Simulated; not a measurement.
## (CdTe)10/(HgTe)10 zinc blende (110) superlattice on InSb (the substrate's cell is 0.3 % off cubic on its mesh, so the two in-plane strains differ)

A (110) superlattice of 10 layers of CdTe and 10 of HgTe (both in the zinc blende type), in-plane lattice that of InSb; the cell holds Cd10Te20Hg10; the substrate's cell, relaxed on its own mesh, departs from cubic by 0.3 %.

Computed with PBE (plane waves to 420 eV, PAW). No spin–orbit coupling; with elements this heavy it can move edges by tenths of an eV. Its k-point mesh 7×5×1, Fermi–Dirac width 0.01 eV.

* **period**: 46.93 Å
* **in-plane lattice vector**: 4.696 Å
* **strain of bulk CdTe held on this lattice, in plane and along the normal**: +0.37 and +0.11 %, then -0.18 %
* **PBE gap of the superlattice over the mesh and listed points off it**: under 0.05 eV

```yaml
crystal:
  lattice:
    - [4.69647, 0.00000, 0.00000]
    - [0.00000, 6.62475, 0.00000]
    - [0.00000, 0.00000, 46.93038]
  atoms:
    - { symbol: Cd, position: [0.00000, 0.99906, 0.99989] }
    - { symbol: Te, position: [0.50000, 0.24751, 0.99989] }
    - { symbol: Cd, position: [0.50000, 0.49843, 0.04967] }
    - { symbol: Te, position: [0.00000, 0.74737, 0.04959] }
    - { symbol: Cd, position: [0.00000, 0.99827, 0.09941] }
    - { symbol: Te, position: [0.50000, 0.24727, 0.09942] }
    - { symbol: Cd, position: [0.50000, 0.49848, 0.14920] }
    - { symbol: Te, position: [0.00000, 0.74746, 0.14919] }
    - { symbol: Cd, position: [0.00000, 0.99858, 0.19896] }
    - { symbol: Te, position: [0.50000, 0.24756, 0.19897] }
    - { symbol: Cd, position: [0.50000, 0.49858, 0.24874] }
    - { symbol: Te, position: [0.00000, 0.74756, 0.24873] }
    - { symbol: Cd, position: [0.00000, 0.99848, 0.29850] }
    - { symbol: Te, position: [0.50000, 0.24746, 0.29851] }
    - { symbol: Cd, position: [0.50000, 0.49827, 0.34828] }
    - { symbol: Te, position: [0.00000, 0.74727, 0.34828] }
    - { symbol: Cd, position: [0.00000, 0.99843, 0.39803] }
    - { symbol: Te, position: [0.50000, 0.24737, 0.39811] }
    - { symbol: Cd, position: [0.50000, 0.49906, 0.44781] }
    - { symbol: Te, position: [0.00000, 0.74751, 0.44781] }
    - { symbol: Hg, position: [0.00000, 0.00053, 0.49774] }
    - { symbol: Te, position: [0.50000, 0.25124, 0.49793] }
    - { symbol: Hg, position: [0.50000, 0.50199, 0.54802] }
    - { symbol: Te, position: [0.00000, 0.75229, 0.54811] }
    - { symbol: Hg, position: [0.00000, 0.00211, 0.59824] }
    - { symbol: Te, position: [0.50000, 0.25274, 0.59830] }
    - { symbol: Hg, position: [0.50000, 0.50192, 0.64848] }
    - { symbol: Te, position: [0.00000, 0.75272, 0.64851] }
    - { symbol: Hg, position: [0.00000, 0.00182, 0.69873] }
    - { symbol: Te, position: [0.50000, 0.25266, 0.69874] }
    - { symbol: Hg, position: [0.50000, 0.50182, 0.74897] }
    - { symbol: Te, position: [0.00000, 0.75266, 0.74896] }
    - { symbol: Hg, position: [0.00000, 0.00192, 0.79922] }
    - { symbol: Te, position: [0.50000, 0.25272, 0.79919] }
    - { symbol: Hg, position: [0.50000, 0.50211, 0.84946] }
    - { symbol: Te, position: [0.00000, 0.75274, 0.84940] }
    - { symbol: Hg, position: [0.00000, 0.00199, 0.89968] }
    - { symbol: Te, position: [0.50000, 0.25229, 0.89959] }
    - { symbol: Hg, position: [0.50000, 0.50053, 0.94996] }
    - { symbol: Te, position: [0.00000, 0.75124, 0.94977] }
```
